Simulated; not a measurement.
# Response to strain in NaCl

Base system: NaCl in the rock salt structure (space group Fm-3m, No. 225; a = 5.6955 Å). Axes: x, y, z lie along the cube axes.

Strains are applied to the cell and any free atomic positions relax; under biaxial strain the out-of-plane vector relaxes too.

Computed with PBE/PAW, no spin-orbit coupling.

Notes on the quantities. pressure: mean of the normal stresses, compression positive.

| variant | out-of-plane strain | band gap | pressure |
|---|---|---|---|
| base | – | 5.00 eV | 0.00 GPa |
| biaxial strain −2.50 %, plane normal [111], relaxed out of plane | +1.92 % | 5.04 eV | 0.80 GPa |
| biaxial strain −2.08 %, plane normal [111], relaxed out of plane | +1.60 % | 5.04 eV | 0.65 GPa |
| biaxial strain −1.67 %, plane normal [111], relaxed out of plane | +1.29 % | 5.03 eV | 0.52 GPa |
| biaxial strain −1.25 %, plane normal [111], relaxed out of plane | +0.97 % | 5.02 eV | 0.38 GPa |
| biaxial strain −0.83 %, plane normal [111], relaxed out of plane | +0.65 % | 5.01 eV | 0.25 GPa |
| biaxial strain +0.42 %, plane normal [111], relaxed out of plane | -0.31 % | 4.96 eV | -0.12 GPa |
| biaxial strain +1.25 %, plane normal [111], relaxed out of plane | -0.95 % | 4.89 eV | -0.35 GPa |
| biaxial strain +1.67 %, plane normal [111], relaxed out of plane | -1.28 % | 4.85 eV | -0.46 GPa |
| biaxial strain +2.08 %, plane normal [111], relaxed out of plane | -1.60 % | 4.82 eV | -0.56 GPa |

No phonon test of stability was made.
